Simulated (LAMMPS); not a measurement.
LAMMPS 22 Jul 2025, classical MD, analytic bond-order potential (GaAs.bop.table): GaAs, 1728 atoms.

| Quantity | Value |
|---|---|
| task | MD, nve |
| potential | analytic bond-order potential, GaAs.bop.table |
| copies of the repeat unit | 6×6×6 |
| shape (slab and sphere leave vacuum in the box) | bulk |
| neighbor skin | 2 Å |
| neigh_modify | every 1 delay 0 check yes |
| newton | on (default) |
| atom_modify sort (bins of 2 Å where set) | 1000 (default) |
| comm_style | brick (default) |
| box | 33.9 × 33.9 × 33.9 Å |
| start | generated zinc blende lattice, warmed in an untimed run |

All runs start from one configuration, warmed at this fixed volume for 300 steps under a thermostat at 1200 K. The run at the shortest step has a mean temperature of 1190 K and a mean pressure of 2.2 GPa.

Each run covers about 0.40 ps at constant energy (mean temperature 1190 K at the shortest step); σ is the standard deviation over the printed steps. Single runs; times are not shown.

Steps tried: 0.5 fs, 1 fs, 2 fs, 2.5 fs, 4 fs, 5 fs, 8 fs, 10 fs, 16 fs, 20 fs, 32 fs.

**Question.** What is the longest step at which the total energy fluctuates by under 2 % of the kinetic energy's fluctuation?

**Answer.** 5 fs. The run fails or blows up at 32 fs.

```
time step  σ(E total)/σ(E kinetic)  last minus first total energy (meV/atom)  mean temperature (K)
---------  -----------------------  ----------------------------------------  --------------------
0.5 fs                     0.00038                               under 0.001                  1190
1 fs                       0.00071                                   −0.0045                  1190
2 fs                        0.0022                                    −0.011                  1190
2.5 fs                      0.0034                                    −0.022                  1190
4 fs                        0.0082                                    −0.036                  1190
5 fs                         0.013                                    −0.054                  1190
8 fs                         0.032                                    −0.087                  1180
10 fs                        0.049                                    −0.032                  1170
16 fs                         0.19                                      +1.4                  1130
20 fs                         0.43                                      +7.9                  1090
32 fs            stops: Lost atoms                                         —                     —
```

The bar is a choice.
